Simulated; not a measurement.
Given:

End structure of Si on the 1x1 (0001) surface of hcp Co, ferromagnetic, one in a 2x2 cell, started at the site 'hollow Co-Co-Co over Co at depth 2.0 Å':

```xyz
17
Lattice="4.9858 0.0000 0.0000 -2.4929 4.3179 0.0000 0.0000 0.0000 25.5000" Properties=species:S:1:pos:R:3 pbc="T T T"
Co     1.2465     0.7196     9.7630
Co     0.0000     2.8786     9.7630
Co     3.7394     0.7196     9.7630
Co     2.4929     2.8786     9.7630
Co     0.0000     1.4393    11.7164
Co    -1.2465     3.5982    11.7164
Co     2.4929     1.4393    11.7164
Co     1.2465     3.5982    11.7164
Co     1.2465     0.7196    13.7855
Co     0.0119     2.8854    13.7651
Co     3.7394     0.7059    13.7651
Co     2.4810     2.8854    13.7651
Co    -0.0460     1.4659    15.7345
Co    -1.2465     3.5451    15.7345
Co     2.5390     1.4659    15.7345
Co     1.2465     3.5982    15.7670
Si     1.2465     0.7196    17.4236
```

Slab: 17 atoms, 6.0 Å thick at the start under the adsorbate (thin: gaps and levels are the slab's own); k 7x7x1, smearing 0.1 eV, dipole-corrected; 8 atoms held, the rest relaxed; symmetry of the start imposed; spin-polarised, no spin-orbit, no U, no dispersion correction. At the end it is bonded to 3 Co. In PBE it is, or lies within 0.03 eV of, the lowest of the starts that converged.

A negative adsorption energy means that the adsorbate is more stable on the surface than in its reference.

### Question
What change of the work function does PBE give?

### Answer
-0.16 eV

### Question
What work function of the top face does PBE give?

### Answer
4.81 eV

### Question
What change of the step from the bottom to the top vacuum level, against the clean slab does PBE give?

### Answer
-0.17 eV

### Question
What is the computed adsorption energy against bulk silicon, per Si atom (not a free atom) (PBE)?

### Answer
-0.24 eV
